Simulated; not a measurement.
Structure of liquid or glassy (it is in mid-quench) Hf$_{17}$O$_{36}$La (periodic cell): The frame is taken from the quench, at a set temperature of 2392 K (mean kinetic temperature of the ramp that ends there 2648 K), run with the CHGNet potential and a short-range wall. O atoms were pushed apart under 1.9 Å during the dynamics, to hinder bonds among them. The volume is set by the preparation, not predicted. It is a model cell: composition and starting density were chosen by hand, and all elements were melted together. Formal charges leave 1 hole over. Levels lie close to the Fermi energy in this frame, and no moments were tried. The stretch lasted under a few ps.

```
Hf17LaO36
1.0
    8.91488     0.00000     0.00000
    0.00000     8.91488     0.00000
    0.00000     0.00000     8.91488
Hf O La
17 36 1
Direct
  0.23235   0.25319   0.33992
  0.26480   0.39274   0.82668
  0.38291   0.62292   0.48822
  0.37151   0.79853   0.84876
  0.75366   0.79161   0.97164
  0.74872   0.74982   0.35157
  0.63270   0.29939   0.41176
  0.88034   0.09270   0.22898
  0.95913   0.19939   0.62045
  0.40979   0.86537   0.19089
  0.27327   0.96752   0.52937
  0.04705   0.59606   0.62846
  0.51242   0.47360   0.08079
  0.66368   0.99731   0.63238
  0.67796   0.55096   0.71247
  0.55973   0.14053   0.00303
  0.13481   0.99515   0.94615
  0.89987   0.91307   0.31503
  0.92197   0.96313   0.97472
  0.74112   0.74706   0.74179
  0.53046   0.82969   0.38712
  0.07180   0.20791   0.12714
  0.46426   0.23557   0.25338
  0.73153   0.23550   0.10874
  0.46069   0.29249   0.87715
  0.83515   0.25660   0.40006
  0.88319   0.72040   0.11735
  0.64840   0.23000   0.61569
  0.59567   0.97610   0.18391
  0.11900   0.24342   0.82255
  0.89372   0.01895   0.70620
  0.46804   0.87852   0.66061
  0.51409   0.74280   0.03663
  0.29305   0.44583   0.04933
  0.11357   0.61436   0.82260
  0.72282   0.51935   0.93852
  0.27724   0.45096   0.57320
  0.19386   0.93276   0.73661
  0.07609   0.10174   0.46855
  0.67392   0.02482   0.86871
  0.68575   0.53612   0.22570
  0.88120   0.68860   0.50998
  0.22142   0.81860   0.02946
  0.58549   0.49853   0.49835
  0.10602   0.45985   0.32178
  0.40509   0.98558   0.96599
  0.21358   0.74843   0.49698
  0.41706   0.62827   0.27336
  0.89715   0.42234   0.69935
  0.25452   0.00608   0.31154
  0.36574   0.17963   0.53360
  0.73081   0.99402   0.44358
  0.45742   0.60270   0.74737
  0.92872   0.46529   0.14988
```

These are PBE, scalar-relativistic without spin-orbit coupling (plane waves to 420 eV, PAW) values and carry that method's errors. Sampling: the zone centre alone; Fermi-Dirac width 0.1 eV; no spin polarisation, though the count of electrons is odd. One k-point is coarse where levels lie close to the Fermi energy, as here: forces can move by some tenths of an eV/Å on a denser mesh.

What static pressure (without the ions' kinetic part) does the frame have on this sampling and cutoff?

59.0 kbar

Give the DFT forces beside those of the CHGNet potential, and the mean absolute difference of the components.


| atom | Fx | Fy | Fz | Fx CHGNet | Fy CHGNet | Fz CHGNet |
|---|---|---|---|---|---|---|
| Hf1 | 0.33 | -0.20 | -0.43 | 0.70 | -0.20 | 0.00 |
| Hf2 | 1.54 | 1.96 | -0.05 | 1.49 | 1.79 | 0.09 |
| Hf3 | 2.88 | -0.97 | -0.36 | 3.35 | -0.77 | -0.51 |
| Hf4 | -0.23 | -2.09 | -0.76 | -0.31 | -1.81 | -0.61 |
| Hf5 | -1.53 | 2.11 | -1.71 | -1.65 | 2.33 | -1.74 |
| Hf6 | -0.38 | 0.84 | -1.58 | -0.87 | 1.02 | -1.54 |
| Hf7 | -4.57 | 0.30 | -0.75 | -4.05 | 0.62 | -0.52 |
| Hf8 | 0.35 | 4.24 | -2.74 | 0.06 | 3.90 | -2.24 |
| Hf9 | -1.66 | 1.38 | 2.03 | -1.47 | 0.83 | 1.82 |
| Hf10 | -1.72 | -0.32 | 2.16 | -1.22 | 0.02 | 2.05 |
| Hf11 | 1.01 | 2.24 | 0.34 | 1.14 | 1.70 | 0.37 |
| Hf12 | -0.10 | -1.42 | -3.73 | -0.05 | -1.52 | -3.32 |
| Hf13 | 1.07 | 2.01 | 1.22 | 0.78 | 2.27 | 1.26 |
| Hf14 | -0.66 | 0.97 | 5.75 | -0.75 | 0.46 | 4.80 |
| Hf15 | 0.94 | -3.61 | 0.47 | 1.03 | -3.10 | 0.11 |
| Hf16 | 0.97 | -0.72 | 1.32 | 0.94 | -0.84 | 1.31 |
| Hf17 | -2.61 | 3.84 | -0.05 | -2.39 | 3.55 | -0.26 |
| O18 | 2.37 | -4.72 | -0.22 | 1.95 | -4.29 | -0.44 |
| O19 | 0.01 | -0.45 | 1.86 | 0.41 | -0.30 | 1.99 |
| O20 | 0.52 | 2.41 | 0.95 | 0.34 | 1.95 | 0.91 |
| O21 | -0.60 | -1.61 | 1.98 | -0.20 | -1.62 | 2.13 |
| O22 | -0.04 | -1.84 | 1.90 | -0.28 | -1.90 | 1.77 |
| O23 | -0.96 | 2.54 | -0.82 | -1.03 | 2.56 | -0.92 |
| O24 | 1.01 | 0.93 | 0.92 | 1.17 | 1.11 | 1.01 |
| O25 | 0.45 | 1.47 | 0.26 | -0.10 | 1.59 | 0.29 |
| O26 | 4.32 | -0.08 | -1.05 | 4.06 | -0.17 | -1.18 |
| O27 | 0.24 | -1.07 | 2.33 | 0.42 | -1.42 | 2.28 |
| O28 | 0.83 | -1.46 | 1.28 | 0.82 | -1.45 | 1.27 |
| O29 | 2.62 | 0.89 | -1.98 | 2.29 | 0.70 | -2.12 |
| O30 | -1.12 | -2.14 | -1.05 | -0.97 | -2.03 | -1.30 |
| O31 | -0.60 | 0.56 | -1.48 | -0.26 | 1.16 | -1.38 |
| O32 | -0.87 | 0.56 | -0.45 | -0.84 | 0.86 | -0.55 |
| O33 | 1.93 | -2.84 | -3.20 | 1.95 | -2.92 | -3.29 |
| O34 | 0.00 | 0.66 | -0.98 | 0.19 | 0.40 | -1.03 |
| O35 | 1.87 | -0.32 | 1.51 | 1.81 | -0.13 | 1.19 |
| O36 | -1.94 | 0.66 | -0.57 | -1.93 | 0.67 | -0.59 |
| O37 | -2.90 | -0.57 | 1.63 | -2.81 | -0.69 | 1.33 |
| O38 | -0.46 | -0.46 | 2.32 | -0.27 | -0.31 | 2.04 |
| O39 | 1.05 | 1.40 | -0.31 | 1.21 | 1.38 | -0.39 |
| O40 | 0.01 | -1.52 | -0.24 | -0.32 | -1.31 | -0.08 |
| O41 | -0.01 | -0.32 | 1.54 | 0.42 | -0.59 | 1.62 |
| O42 | -0.70 | -0.70 | -0.10 | -0.44 | -0.99 | 0.43 |
| O43 | -0.61 | -1.53 | 0.97 | -0.31 | -1.39 | 1.07 |
| O44 | 1.05 | 0.87 | 0.97 | 1.15 | 0.71 | 0.91 |
| O45 | 0.77 | -1.73 | 1.28 | 0.42 | -1.45 | 1.25 |
| O46 | -1.85 | 1.68 | 0.39 | -2.00 | 1.23 | 0.16 |
| O47 | -2.60 | 0.35 | 0.75 | -2.97 | 0.46 | 0.93 |
| O48 | -1.27 | -1.29 | -1.82 | -1.47 | -1.25 | -1.77 |
| O49 | 0.52 | 1.25 | -1.68 | 0.26 | 1.03 | -1.89 |
| O50 | 1.58 | -0.52 | -2.82 | 1.26 | -0.53 | -2.63 |
| O51 | -0.68 | -0.81 | -1.25 | -0.97 | -0.79 | -1.10 |
| O52 | 0.28 | 0.37 | -3.48 | 0.55 | 0.44 | -2.62 |
| O53 | -0.74 | -0.29 | 0.87 | -0.78 | -0.30 | 0.81 |
| La54 | 0.88 | -0.89 | -1.33 | 0.55 | -0.68 | -1.16 |
(forces in eV/Å)
Mean absolute difference 0.207 eV/Å against an r.m.s. DFT component of 1.66 eV/Å.
